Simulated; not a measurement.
Results of r²SCAN (plane waves, PAW) for FeGe (model structure, from the rocksalt type, Fm-3m, No. 225).

Settings: plane-wave cutoff 500 eV, 14×14×14 k mesh, Fermi–Dirac smearing 0.05 eV, spin-polarised with parallel moments, scalar-relativistic PAW data made under PBE.

Cell (relaxed at this level):

Space group Fm-3m (No. 225); a = b = c = 5.015 Å, α = β = γ = 90.00°

```csv
atom,site,symmetry,x,y,z
Ge,4a,m-3m,0.0000,0.0000,0.0000
Fe,4b,m-3m,0.5000,0.5000,0.5000
```
(The calculation used a cell of 2 atoms; values per cell refer to that cell.)

What does this level give for the magnetic moment (largest site, within a sphere)?


- magnetic moment (largest site, within a sphere): 2.94 μB

The run finds no gap.

Note: the magnetic order was assumed, not searched for or taken from measurement; the cell keeps the symmetry of its start, so it can be a saddle point.

Moments are spin moments.

The computed numbers hold no vibrational or temperature effects.

Cost on a shared machine: roughly 90 core-seconds.

A model structure was made by putting elements into a prototype or built by hand; it is no filed structure, need not be a known phase, and can be a saddle point held by its symmetry.
